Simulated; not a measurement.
**Sensitivity of a calculation on Si2N2O (Cmc2_1, 10 atoms in the cell) to its settings**

```
CELL_PARAMETERS angstrom
      4.43450    -2.74650     0.00000
      4.43450     2.74650     0.00000
      0.00000     0.00000     4.84900
ATOMIC_POSITIONS crystal
  Si 0.02780 0.33380 0.26900
  Si 0.97220 0.66620 0.76900
  Si 0.66620 0.97220 0.26900
  Si 0.33380 0.02780 0.76900
  O  0.78750 0.21250 0.23000
  O  0.21250 0.78750 0.73000
  N  0.09130 0.34410 0.62400
  N  0.90870 0.65590 0.12400
  N  0.65590 0.90870 0.62400
  N  0.34410 0.09130 0.12400
```

Base run A: the program with r2SCAN, default PAW files made with PBE, self-consistent single point.

Its settings: basis.ecutwfc = 500 eV; kpoints.mp_grid.grid = 5 5 5; hamiltonian.xc = r2scan; hamiltonian.pseudopotentials = {kind: paw} (the program's default PAW files); scf.occupations.method = fermi_dirac; scf.occupations.width = 0.1 eV.

The starting cell comes from a database of published, mostly measured structures (it also holds non-ambient and calculated ones), without a prior relaxation at this level. In the base run, forces exceed 1 eV/Å. The program's pressure includes its estimate of the finite-basis (Pulay) stress.

ΔF is the free energy per atom less that of run A. 

Run A gave: pressure (GPa) 1.06; largest force (eV/Å) 2.330; gap on the mesh (eV) 5.708; k-points 27; valence electrons 48.

Runs:
- B: crystal.symmetry.detect: default → false
- C: kpoints.mp_grid.grid: 5 5 5 → 2 2 2
- D: 1 x 2 x 1 supercell, mesh divided and rounded up; kpoints.mp_grid.grid: 5 5 5 → 5 3 5
- E: scf.mixing.preconditioner: default (the program chose Resta) → kerker; scf.mixing.q_tf: default → 0.2
- F: scf.algorithm: default → direct_min
- G: scf.mixing.algorithm: default (the program chose MSR1) → broyden; scf.mixing.beta: default → 0.2

Task: What does run C change against A?

Result: The free energy rises by 3.4 meV/atom, the pressure hardly changes (1.06 to 0.99 GPa), the largest force moves little (2.330 to 2.337 eV/Å) and the gap on the mesh moves little (5.708 to 5.706 eV).

| run | ΔF (meV/atom) | pressure (GPa) | largest force (eV/Å) | gap on the mesh (eV) | k-points | valence electrons |
|---|---|---|---|---|---|---|
| A | 0.00 | 1.06 | 2.330 | 5.708 | 27 | 48 |
| B | 0.00 | 1.06 | 2.330 | 5.708 | 63 | 48 |
| C | 3.4 | 0.99 | 2.337 | 5.706 | 6 | 48 |
| D | 0.00 | 1.06 | 2.330 | 5.708 | 24 | 96 |
| E | 0.00 | 1.05 | 2.330 | 5.708 | 27 | 48 |
| F | 0.00 | 1.06 | 2.330 | 5.708 | 27 | 48 |
| G | 0.00 | 1.05 | 2.330 | 5.708 | 27 | 48 |

Keys are those of the program.
